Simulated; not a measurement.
Input:

```
CELL_PARAMETERS angstrom
     -1.43152     1.43152     1.43152
      1.43152    -1.43152     1.43152
      1.43152     1.43152    -1.43152
ATOMIC_POSITIONS crystal
  Fe 0.00000 0.00000 0.00000
```

Space group of this cell: Im-3m, bcc (W type). The cell is taken as given; by PBEsol its mean pressure is -14.8 GPa.

Signs of the converged moments (0: under 0.4 μB), in the order of the atoms: +.

All runs by the program, plane waves and PAW, couplings at constrained moments in the imposed ferromagnetic order; the base is PBEsol.

J is given for unit vectors with both (i,j) and (j,i) in the sum; positive is ferromagnetic.

```
run                     moment of Fe1 (μB, in a sphere of 0.41 times the shortest bond)  J to Fe1 at 2.48 Å in the base (meV)  mean-field T (K)  Tyablikov T (K)
----------------------  ---------------------------------------------------------------  ------------------------------------  ----------------  ---------------
base                                                                               2.26                                  11.2               970              670
LDA in place of PBEsol                                                              [?]                                   [?]               [?]              [?]
PBE in place of PBEsol                                                             2.26                                   [?]               [?]              [?]
lattice scaled by 0.98                                                             2.15                                  15.5              1100              780
lattice scaled by 1.02                                                             2.42                                   6.9               790              470
```

Problem. Some entries are withheld; supply them.

Solution. 
- LDA in place of PBEsol, moment of Fe1 (μB, in a sphere of 0.41 times the shortest bond): 2.20
- LDA in place of PBEsol, J to Fe1 at 2.48 Å in the base (meV): 13.9
- LDA in place of PBEsol, mean-field T (K): 1000
- LDA in place of PBEsol, Tyablikov T (K): 680
- PBE in place of PBEsol, J to Fe1 at 2.48 Å in the base (meV): 10.9
- PBE in place of PBEsol, mean-field T (K): 980
- PBE in place of PBEsol, Tyablikov T (K): 680
